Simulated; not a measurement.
Consider this model of amorphous silicon (Si72).

```xyz
72
Lattice="11.4619 0.0506 0.1300 0.0506 11.5536 0.0088 0.1300 0.0088 11.1865" Properties=species:S:1:pos:R:3 pbc="T T T"
Si    11.1370     9.6394     2.8218
Si    11.0030     2.1668     1.6277
Si     5.5054     1.7856     6.3788
Si     9.0388     3.3579     5.2805
Si     4.7656    10.0943     7.5512
Si    10.2197     3.9200     3.2634
Si     1.7442     8.4944    11.0157
Si     8.9849     9.5145     8.0399
Si     5.1921     1.1619     1.0639
Si     8.1724     5.2817     6.3838
Si     2.5882     2.9323     6.0810
Si     0.2458    11.1064     5.5736
Si     3.0239     8.5687     7.0573
Si     2.8198     5.3467     6.6305
Si     4.5546     0.7208     8.2787
Si     9.8381    11.5847     8.8148
Si     4.6898     3.8011     9.6302
Si    11.5069     6.4976     8.9953
Si     0.6528     4.5900     5.9894
Si     9.2574     6.1046     2.9222
Si     1.3115     5.9788     1.6273
Si     4.7474     3.9635     7.2024
Si     9.7408    10.5879     4.4811
Si     9.1519     6.9549     0.7403
Si     2.8180    10.5216     0.8627
Si     8.1514     9.1909     0.6472
Si    11.0720     8.7581     8.6806
Si     7.8626     0.1171     3.3753
Si     1.9244     0.3653     4.1747
Si     2.4115     2.8932    10.1312
Si     3.1792     7.9396     3.6506
Si     3.9404     1.4654     4.6484
Si    11.3211     7.2943     3.0860
Si    10.6906    11.3199     1.1425
Si     5.1067     4.9134     3.5794
Si     5.4341     6.4619     1.7796
Si     7.5282     8.7190     9.6708
Si     9.2413     5.4191     8.5454
Si     1.5913     2.0995     2.5998
Si     9.0990     6.9978     5.1517
Si     7.2003     2.0006     4.6308
Si    11.5642    10.5586    10.2059
Si    10.6033     2.9812     7.0369
Si     5.7835    10.6064     3.5762
Si     5.8918     1.7564    10.0094
Si    11.5428     3.5251    10.8713
Si     1.9906     9.9293     3.0132
Si    11.3168     5.8727    11.2444
Si     3.2359     7.2457     1.3564
Si     2.9139     5.6549     4.2844
Si     6.2987     8.7417     2.0397
Si     2.3196     1.6410     8.1257
Si     6.1297     9.5771     5.6636
Si     2.4617     6.7787     8.5102
Si     0.1220     0.8897     7.4287
Si     7.8537     6.4408    10.0946
Si     8.3292     1.4432    10.0841
Si     2.4746    10.3938     9.6541
Si     4.0858     7.3607    10.1457
Si     4.7087     7.7184     5.4951
Si     5.8304     5.5631     5.7913
Si     5.6924     5.6950    10.6922
Si     0.7868     8.9539     6.4561
Si     9.7731     3.2571     9.2781
Si     2.8482     1.4011     0.7323
Si     8.4288     9.1437     5.8104
Si     5.4031     2.5567     3.1072
Si     8.3870    11.5745     0.9909
Si    11.4487     7.0079     5.4591
Si     5.1329    10.3078     0.6807
Si     1.1749     4.2762     3.3895
Si     5.2893     9.3315     9.6839
```

Level of theory: PBE, scalar-relativistic without spin-orbit coupling (plane waves to 420 eV, PAW).

A CHGNet melt-quench gave the starting glass, which DFT then relaxed. The hot cell started wider than the set density and was brought back towards it in steps. It is the lowest in DFT energy of 2 quenches. It is a model cell: composition and starting density were chosen by hand, and all elements were melted together. No dispersion term was used. A short ab initio anneal came between quench and relaxation. Its density started from a set value of 2.27 and ended at 2.27 g/cm³. The simulated quench (nominally 230 K/ps over its main leg) is rapid and tends to freeze in more defects than a deposited or slowly cooled glass has. A cell of this size samples the disorder only roughly. The volume was held where the preparation left it and the shape relaxed, at a PBE pressure of -0.3 GPa (tension). On a 2×2×2 Γ-centred mesh force components of up to 0.19 eV/Å stay, since the relaxation ran on one k-point at (1/4, 1/4, 1/4).

Cut-offs for bonds: Si-Si 2.72 Å.

Q: Give the coordination numbers, mean bond lengths and angles.

A: 
```
Quantity                                                Result
-----------------------  -------------------------------------
Mean coordination of Si   4.06 (3 with 3, 62 with 4, 7 with 5)
Mean Si-Si bond          2.402 Å (spread 0.063 Å, 146 counted)
Bond angle at Si                     mean 107.4°, spread 17.1°
```

Q: Which atoms depart from the most common coordination of their element?

A: Si7 has 3 (Si58 2.45 Å, Si49 2.55 Å, Si25 2.58 Å; Si42 at 2.76 Å just beyond; Si59 at 2.74 Å just beyond); Si11 has 5 (Si52 2.43 Å, Si32 2.46 Å, Si14 2.49 Å, Si19 2.55 Å, Si22 2.64 Å); Si14 has 5 (Si50 2.37 Å, Si19 2.38 Å, Si54 2.39 Å, Si22 2.44 Å, Si11 2.49 Å); Si19 has 5 (Si14 2.38 Å, Si43 2.42 Å, Si69 2.55 Å, Si11 2.55 Å, Si71 2.67 Å); Si22 has 5 (Si61 2.39 Å, Si17 2.43 Å, Si14 2.44 Å, Si3 2.45 Å, Si11 2.64 Å); Si25 has 5 (Si70 2.33 Å, Si47 2.38 Å, Si65 2.44 Å, Si58 2.45 Å, Si7 2.58 Å); Si44 has 3 (Si53 2.35 Å, Si28 2.39 Å, Si51 2.47 Å); Si49 has 5 (Si21 2.32 Å, Si36 2.37 Å, Si31 2.40 Å, Si59 2.51 Å, Si7 2.55 Å); Si58 has 3 (Si42 2.41 Å, Si25 2.45 Å, Si7 2.45 Å); Si71 has 5 (Si39 2.35 Å, Si50 2.39 Å, Si21 2.45 Å, Si6 2.46 Å, Si19 2.67 Å).
